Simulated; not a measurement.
A frame of ab initio MD of molten Si41O82 on silicon (001), 928 fs into this leg, kinetic temperature 3659 K, at a set volume with crystal atoms held. The leg lasts 0.9 ps and starts with fresh velocities, so the frame isn't in equilibrium. It is a model cell: composition and starting density were chosen by hand.

```xyz
204
Lattice="11.6036 0.0000 0.0000 0.0000 11.6036 0.0000 0.0000 0.0000 27.2968" Properties=species:S:1:pos:R:3 pbc="T T T"
Si     1.9340     0.0000     0.3000
Si     1.9340     3.8680     0.3000
Si     1.9340     7.7360     0.3000
Si     5.8020     0.0000     0.3000
Si     5.8020     3.8680     0.3000
Si     5.8020     7.7360     0.3000
Si     9.6700     0.0000     0.3000
Si     9.6700     3.8680     0.3000
Si     9.6700     7.7360     0.3000
Si     0.0000     0.0000     1.6670
Si     0.0000     3.8680     1.6670
Si     0.0000     7.7360     1.6670
Si     3.8680     0.0000     1.6670
Si     3.8680     3.8680     1.6670
Si     3.8680     7.7360     1.6670
Si     7.7360     0.0000     1.6670
Si     7.7360     3.8680     1.6670
Si     7.7360     7.7360     1.6670
Si     0.0000     1.9340     3.0350
Si     0.0000     5.8020     3.0350
Si     0.0000     9.6700     3.0350
Si     3.8680     1.9340     3.0350
Si     3.8680     5.8020     3.0350
Si     3.8680     9.6700     3.0350
Si     7.7360     1.9340     3.0350
Si     7.7360     5.8020     3.0350
Si     7.7360     9.6700     3.0350
Si     1.9340     1.9340     4.4020
Si     1.9340     5.8020     4.4020
Si     1.9340     9.6700     4.4020
Si     5.8020     1.9340     4.4020
Si     5.8020     5.8020     4.4020
Si     5.8020     9.6700     4.4020
Si     9.6700     1.9340     4.4020
Si     9.6700     5.8020     4.4020
Si     9.6700     9.6700     4.4020
Si     1.9340     0.0000     5.7700
Si     1.9340     3.8680     5.7700
Si     1.9340     7.7360     5.7700
Si     5.8020     0.0000     5.7700
Si     5.8020     3.8680     5.7700
Si     5.8020     7.7360     5.7700
Si     9.6700     0.0000     5.7700
Si     9.6700     3.8680     5.7700
Si     9.6700     7.7360     5.7700
Si     0.0000     0.0000     7.1380
Si     0.0000     3.8680     7.1380
Si     0.0000     7.7360     7.1380
Si     3.8680     0.0000     7.1380
Si     3.8680     3.8680     7.1380
Si     3.8680     7.7360     7.1380
Si     7.7360     0.0000     7.1380
Si     7.7360     3.8680     7.1380
Si     7.7360     7.7360     7.1380
Si     0.0000     1.9340     8.5050
Si     0.0000     5.8020     8.5050
Si     0.0000     9.6700     8.5050
Si     3.8680     1.9340     8.5050
Si     3.8680     5.8020     8.5050
Si     3.8680     9.6700     8.5050
Si     7.7360     1.9340     8.5050
Si     7.7360     5.8020     8.5050
Si     7.7360     9.6700     8.5050
Si     1.9340     1.9340     9.8720
Si     1.9340     5.8020     9.8720
Si     1.9340     9.6700     9.8720
Si     5.8020     1.9340     9.8720
Si     5.8020     5.8020     9.8720
Si     5.8020     9.6700     9.8720
Si     9.6700     1.9340     9.8720
Si     9.6700     5.8020     9.8720
Si     9.6700     9.6700     9.8720
Si     1.9340     0.0000    11.2400
Si     1.9340     3.8680    11.2400
Si     1.9340     7.7360    11.2400
Si     5.8020     0.0000    11.2400
Si     5.8020     3.8680    11.2400
Si     5.8020     7.7360    11.2400
Si     9.6700     0.0000    11.2400
Si     9.6700     3.8680    11.2400
Si     9.6700     7.7360    11.2400
Si     3.4696     3.2328    18.3877
Si     5.1065     0.4488    14.2705
Si     9.1134     3.6728    15.9624
Si     5.9098     5.9163    25.7346
Si     5.7360     7.8646    19.4289
Si     1.5670     5.1420    18.1240
Si    11.0678     3.9673    14.4618
Si     7.8333    11.4101    12.6488
Si     2.8476     9.0319    25.1057
Si    -1.4197     9.6815    20.5814
Si    12.7618     4.1782    23.6564
Si     2.1609    13.3014    13.4574
Si    -1.1363     4.5505    19.5035
Si     9.3022     8.3679    14.1500
Si     6.0794     2.0214    18.6616
Si     4.9350    11.1140    16.5184
Si     2.8246     5.5915    25.1052
Si     9.0500    10.3166    22.7753
Si     5.8267     9.3961    25.2550
Si     5.4972     7.8047    16.5447
Si    10.5593     7.5548    20.2165
Si     8.9857     5.8498    25.1060
Si     6.1153    11.1149    19.2034
Si     8.5060    -0.0591    18.9631
Si     6.4880     2.8336    14.2979
Si     5.0637     3.3743    16.5763
Si     2.3822    12.5722    20.3740
Si     1.6530     1.8339    25.6856
Si     4.2439    12.4433    23.1625
Si     4.1585     6.3141    13.0650
Si     3.3667     5.7827    16.0324
Si     2.0755    11.1932    17.8667
Si     0.1577     7.7768    14.3761
Si    12.1607     7.0848    22.8533
Si    11.9896    12.8968    15.7768
Si     1.7236     7.9476    17.4549
Si     9.9201     2.2376    25.7363
Si     8.9040     3.0865    19.0490
Si     8.0730    10.0975    25.1484
Si     6.5460     1.8620    25.2246
Si    -0.1065    14.3988    20.7578
O      7.4746     2.6648    18.8762
O      5.2648     3.6452    14.9966
O      9.1579    -2.1020    24.1308
O     10.3778     3.7475    12.8762
O      1.5674     0.3323    12.7414
O      3.4932    -0.5138    11.0825
O     -1.8094    10.5626    19.1788
O      2.8738     7.0041    12.2213
O      2.9593     1.7940    19.0591
O      2.6571     4.4463    18.9226
O      4.5807     5.4868    24.7103
O      9.1402     6.8954    26.4866
O      4.6316     4.9786    12.2126
O      8.2108     7.4029    10.7001
O      5.0054     3.3636    18.7179
O     13.0857     7.7269    15.8959
O      8.5264     4.2847    10.2101
O      9.7036     4.4220    26.0016
O      1.1933     9.4241    17.8629
O      1.9964     2.1979    27.3433
O      5.0735     0.8254    19.1166
O      9.3011    12.1313    12.7030
O     11.5326     4.0424    21.7070
O      6.2768     8.1640    17.8758
O      7.5634    -0.3504    20.2997
O      6.2964     3.5857    26.0455
O     10.1878     2.7286    14.9238
O      3.8291    13.1477    13.6688
O      3.0735     4.1541    26.1177
O      7.2538     5.5624    24.6228
O      3.5266    10.5131    17.4374
O      7.2500    11.1785    24.6016
O      9.0158     8.4353    20.5793
O     11.6335     8.7810    19.8263
O      8.2485     2.5462    27.7634
O     10.0443     5.0906    15.4583
O      1.5488     3.1102    12.9517
O      3.1153     5.8929    14.4343
O      9.3735     3.5286    17.4301
O      9.7416     9.5127    27.1640
O      9.4824     1.5060    19.2491
O     11.2393     2.6841    24.8300
O      2.4873    11.2574    19.6302
O      7.8491     3.1301    15.1569
O      9.9752     8.6984    12.5517
O     -0.0251     4.9757    18.3314
O      6.7133     1.2323    14.0857
O     10.4956     6.1188    11.3470
O      4.8496     9.3336    16.2296
O      6.0244     1.1173    26.5956
O      0.5655     7.6719    12.5009
O      2.3856     6.2255    26.7464
O      3.2790     2.8033    16.8032
O      5.0445     6.3149    26.9816
O      6.2619     7.9393    25.7589
O     10.6476     5.6629     1.7386
O      6.1734     2.1043    16.8023
O      7.0129     0.2168    18.1809
O      1.1046    13.4297    20.9190
O      2.4471     1.8556    24.3445
O      8.1701     1.9339    24.9771
O     11.7264     5.5582    23.3688
O      6.6279     3.2977    12.6420
O     12.8955    12.4840    17.1403
O      3.7650    11.2038    24.1972
O      5.3824     7.5433    12.8928
O     10.6167     7.1982    21.7863
O     10.4883    10.7731    21.8718
O      3.8001    12.5840    21.5141
O      1.8894     5.0677    16.6018
O     13.1345    12.8630    14.7899
O      5.3881    13.6498    23.8082
O      2.0706     9.4627    26.5851
O      3.7341     7.1346    17.0885
O      1.2764     0.1405    26.0318
O      1.6764     6.6635    18.5438
O     -1.8287     6.0342    19.8909
O      7.7145    -1.5957    13.8955
O      5.2758    -0.5329    12.9191
O     -0.3526    -0.1635    11.1543
O      6.4108     7.1671    15.3741
O      5.6534     9.7801    19.3114
```

These are PBE, scalar-relativistic without spin-orbit coupling (plane waves to 420 eV, PAW) values and carry that method's errors. Sampling: the zone centre alone; Fermi-Dirac width 0.1 eV; no spin polarisation. One k-point is coarse where levels lie close to the Fermi energy, as here: forces can move by some tenths of an eV/Å on a denser mesh.

Q: Give the forces on the atoms.

A: 
| atom | Fx | Fy | Fz |
|---|---|---|---|
| Si1 | -1.54 | -0.60 | -0.13 |
| Si2 | 3.42 | 1.52 | -0.61 |
| Si3 | 1.13 | -0.48 | -0.36 |
| Si4 | -0.22 | -5.48 | 3.27 |
| Si5 | 0.68 | -0.15 | 0.54 |
| Si6 | 0.03 | 1.07 | 0.25 |
| Si7 | 0.11 | -1.79 | -0.85 |
| Si8 | -1.67 | -1.84 | 0.37 |
| Si9 | 1.22 | 7.02 | 4.72 |
| Si10 | -0.07 | -0.15 | 0.04 |
| Si11 | -0.59 | 0.37 | -0.55 |
| Si12 | 0.34 | 0.50 | -0.39 |
| Si13 | 0.50 | 0.10 | -0.54 |
| Si14 | -0.66 | 0.14 | 0.09 |
| Si15 | -0.39 | 1.23 | 0.29 |
| Si16 | -0.16 | -0.07 | 0.13 |
| Si17 | -0.17 | -0.71 | -0.63 |
| Si18 | 0.21 | 0.03 | 0.16 |
| Si19 | 0.09 | -0.18 | 0.07 |
| Si20 | 1.46 | 1.03 | 3.19 |
| Si21 | 0.01 | 0.36 | -0.15 |
| Si22 | -0.10 | 0.12 | 0.08 |
| Si23 | 0.57 | -0.15 | 0.05 |
| Si24 | -0.11 | -0.23 | 0.04 |
| Si25 | -0.16 | 0.01 | 0.41 |
| Si26 | -0.19 | 0.12 | 0.14 |
| Si27 | -0.19 | 0.04 | -0.09 |
| Si28 | 0.08 | 0.18 | 0.01 |
| Si29 | -0.10 | -0.14 | -0.14 |
| Si30 | 0.04 | 0.04 | 0.02 |
| Si31 | 0.06 | -0.20 | 0.13 |
| Si32 | -0.03 | 0.07 | 0.03 |
| Si33 | -0.01 | 0.13 | 0.07 |
| Si34 | -0.15 | 0.17 | 0.02 |
| Si35 | 0.18 | 0.15 | 0.64 |
| Si36 | 0.00 | -0.15 | 0.01 |
| Si37 | -0.10 | -0.06 | 0.04 |
| Si38 | 0.07 | 0.00 | 0.04 |
| Si39 | 0.05 | -0.01 | 0.05 |
| Si40 | -0.04 | 0.00 | 0.01 |
| Si41 | -0.04 | 0.10 | -0.07 |
| Si42 | 0.05 | -0.09 | -0.02 |
| Si43 | 0.13 | -0.05 | 0.01 |
| Si44 | -0.02 | 0.01 | 0.02 |
| Si45 | -0.14 | -0.10 | 0.07 |
| Si46 | 0.11 | -0.05 | -0.07 |
| Si47 | -0.11 | 0.01 | -0.12 |
| Si48 | -0.12 | 0.18 | -0.13 |
| Si49 | 0.07 | 0.04 | -0.04 |
| Si50 | 0.04 | -0.08 | -0.01 |
| Si51 | 0.01 | 0.16 | -0.09 |
| Si52 | -0.19 | 0.00 | 0.09 |
| Si53 | -0.16 | -0.10 | -0.12 |
| Si54 | -0.11 | 0.11 | -0.14 |
| Si55 | -0.10 | 0.11 | 0.03 |
| Si56 | 0.15 | -0.72 | -0.20 |
| Si57 | -0.23 | 0.07 | -0.02 |
| Si58 | -0.05 | 0.04 | 0.04 |
| Si59 | 0.03 | -0.33 | 0.10 |
| Si60 | -0.31 | -0.33 | 0.16 |
| Si61 | 0.22 | 0.26 | -0.15 |
| Si62 | 0.01 | 0.85 | -0.87 |
| Si63 | 0.16 | -0.43 | -0.13 |
| Si64 | -0.21 | 0.37 | -0.01 |
| Si65 | -0.78 | 0.44 | 0.04 |
| Si66 | 0.23 | 0.25 | 0.26 |
| Si67 | -0.64 | -0.02 | 0.29 |
| Si68 | 0.35 | -0.17 | -0.01 |
| Si69 | 0.21 | 0.58 | 0.37 |
| Si70 | 0.04 | -0.62 | -0.51 |
| Si71 | -0.64 | -0.67 | -2.87 |
| Si72 | 0.26 | -0.27 | -1.02 |
| Si73 | -0.13 | -0.79 | -2.44 |
| Si74 | -0.40 | -1.97 | 1.10 |
| Si75 | -4.38 | 0.27 | 0.35 |
| Si76 | -1.29 | -1.65 | 1.83 |
| Si77 | -0.39 | 1.14 | 2.57 |
| Si78 | 0.82 | -0.51 | 0.66 |
| Si79 | 3.38 | 0.44 | -3.13 |
| Si80 | 3.89 | -3.32 | 4.63 |
| Si81 | 1.85 | 2.00 | 1.41 |
| Si82 | -3.07 | -5.36 | -0.48 |
| Si83 | -1.06 | -0.15 | -3.25 |
| Si84 | 2.46 | 1.40 | -7.37 |
| Si85 | 0.31 | -1.76 | -8.33 |
| Si86 | 0.57 | 2.95 | -1.26 |
| Si87 | -3.89 | 2.15 | -1.41 |
| Si88 | -0.21 | 3.31 | -1.43 |
| Si89 | -2.64 | -3.56 | 4.43 |
| Si90 | 0.43 | 1.39 | 0.06 |
| Si91 | -0.42 | 3.19 | -1.89 |
| Si92 | -1.65 | 1.38 | -0.87 |
| Si93 | 2.78 | -1.09 | -1.89 |
| Si94 | 0.69 | 2.37 | 0.45 |
| Si95 | -2.17 | 2.18 | -1.12 |
| Si96 | -2.07 | -0.14 | -4.59 |
| Si97 | -1.58 | -4.87 | 0.18 |
| Si98 | 2.58 | -1.37 | 1.52 |
| Si99 | -0.88 | 1.92 | -3.00 |
| Si100 | -1.56 | 2.80 | 0.24 |
| Si101 | -0.58 | 1.51 | -4.57 |
| Si102 | -2.92 | -3.67 | 1.79 |
| Si103 | -0.49 | -0.36 | -0.67 |
| Si104 | 0.73 | 6.10 | 4.93 |
| Si105 | 2.92 | 2.77 | 4.14 |
| Si106 | 2.63 | 2.02 | -2.43 |
| Si107 | -2.60 | 0.84 | -0.95 |
| Si108 | 3.73 | 4.41 | 1.63 |
| Si109 | -0.95 | -2.29 | -1.31 |
| Si110 | -1.96 | -0.09 | 2.91 |
| Si111 | -1.11 | -0.05 | -0.44 |
| Si112 | 0.31 | -1.18 | 1.91 |
| Si113 | 0.67 | -2.33 | 1.46 |
| Si114 | 2.64 | -0.70 | -1.70 |
| Si115 | -2.47 | -0.79 | -0.81 |
| Si116 | -4.00 | -0.76 | 3.39 |
| Si117 | 1.01 | 0.48 | 0.07 |
| Si118 | -1.88 | -0.41 | -0.20 |
| Si119 | 4.75 | -1.72 | -1.96 |
| Si120 | 2.22 | -4.34 | 5.11 |
| Si121 | 0.23 | 1.86 | -1.12 |
| Si122 | -1.07 | 1.12 | -0.96 |
| O123 | -4.81 | 0.81 | 1.53 |
| O124 | 0.36 | -0.70 | -1.78 |
| O125 | 2.54 | -1.60 | 0.86 |
| O126 | -1.47 | 1.26 | -3.94 |
| O127 | 0.39 | 0.65 | 0.45 |
| O128 | 0.66 | 0.30 | -0.37 |
| O129 | -0.15 | -0.09 | -0.56 |
| O130 | 4.65 | -1.30 | 2.46 |
| O131 | -0.94 | 3.00 | 0.87 |
| O132 | 1.40 | -0.63 | 3.74 |
| O133 | 0.03 | 1.67 | 0.79 |
| O134 | -1.99 | -3.88 | -5.11 |
| O135 | -0.13 | -0.44 | 0.27 |
| O136 | -1.77 | -0.78 | 1.10 |
| O137 | 3.20 | 0.18 | 1.12 |
| O138 | -1.57 | -0.35 | -1.96 |
| O139 | -0.72 | 1.98 | 0.92 |
| O140 | -0.95 | 0.51 | -0.46 |
| O141 | 1.77 | 1.88 | -0.33 |
| O142 | -0.89 | -1.75 | -2.05 |
| O143 | 1.20 | -0.32 | 1.88 |
| O144 | -1.10 | 0.42 | 2.20 |
| O145 | 0.05 | -0.48 | 0.03 |
| O146 | 1.01 | -2.41 | 2.97 |
| O147 | -1.51 | 0.00 | -0.65 |
| O148 | -1.08 | -1.18 | -0.13 |
| O149 | -1.12 | -2.16 | 2.78 |
| O150 | 0.63 | -0.25 | 0.45 |
| O151 | -3.06 | -0.95 | 0.84 |
| O152 | 0.49 | 1.47 | 3.44 |
| O153 | -1.80 | 3.66 | -0.56 |
| O154 | -4.05 | 6.58 | -2.82 |
| O155 | 2.72 | 1.40 | -1.44 |
| O156 | -3.54 | -0.54 | 1.89 |
| O157 | 1.62 | 1.47 | 0.30 |
| O158 | -0.76 | -1.80 | -0.38 |
| O159 | 1.05 | 1.77 | -2.34 |
| O160 | 2.44 | 0.88 | -1.65 |
| O161 | -0.55 | -1.11 | 5.61 |
| O162 | -0.39 | -0.20 | 0.09 |
| O163 | -0.80 | -1.20 | -0.45 |
| O164 | 1.41 | -1.22 | 0.66 |
| O165 | -2.70 | -4.93 | -2.64 |
| O166 | -1.26 | 1.35 | 0.10 |
| O167 | -2.12 | -0.99 | 1.69 |
| O168 | -1.05 | -1.78 | 1.14 |
| O169 | -2.47 | -1.55 | 0.63 |
| O170 | -2.40 | 1.64 | -0.54 |
| O171 | 2.11 | 0.55 | -1.51 |
| O172 | 0.03 | 3.94 | -4.09 |
| O173 | 1.70 | 0.80 | 1.27 |
| O174 | -1.77 | 3.10 | 0.20 |
| O175 | 3.48 | 0.78 | 0.35 |
| O176 | 0.29 | -0.60 | 3.40 |
| O177 | 0.20 | -5.23 | 2.55 |
| O178 | -0.77 | -1.76 | -3.46 |
| O179 | -2.29 | 1.34 | 2.73 |
| O180 | 6.14 | 1.53 | -6.36 |
| O181 | 1.82 | -2.51 | 0.59 |
| O182 | 0.54 | 0.64 | -0.56 |
| O183 | 1.20 | 0.89 | 0.24 |
| O184 | 1.32 | 0.69 | 1.45 |
| O185 | -0.41 | 0.61 | 0.00 |
| O186 | 1.02 | -2.92 | 2.44 |
| O187 | 1.41 | 1.47 | -2.38 |
| O188 | -0.81 | -0.95 | -1.59 |
| O189 | 4.31 | -0.01 | 2.99 |
| O190 | -0.17 | -2.34 | -0.76 |
| O191 | -1.19 | 0.09 | 1.90 |
| O192 | 1.70 | 0.49 | -3.09 |
| O193 | 1.79 | 0.40 | 0.98 |
| O194 | 0.39 | -2.61 | 0.74 |
| O195 | 0.85 | -2.12 | 0.03 |
| O196 | 0.64 | -0.27 | -1.20 |
| O197 | 0.99 | 2.58 | 0.73 |
| O198 | -0.22 | 4.98 | 0.22 |
| O199 | 1.77 | -0.13 | -1.65 |
| O200 | 1.86 | 1.86 | -2.56 |
| O201 | 0.41 | 0.90 | -0.47 |
| O202 | 1.65 | -0.39 | -0.43 |
| O203 | -2.08 | -0.34 | 1.81 |
| O204 | -4.01 | -9.98 | 2.30 |
(forces in eV/Å)
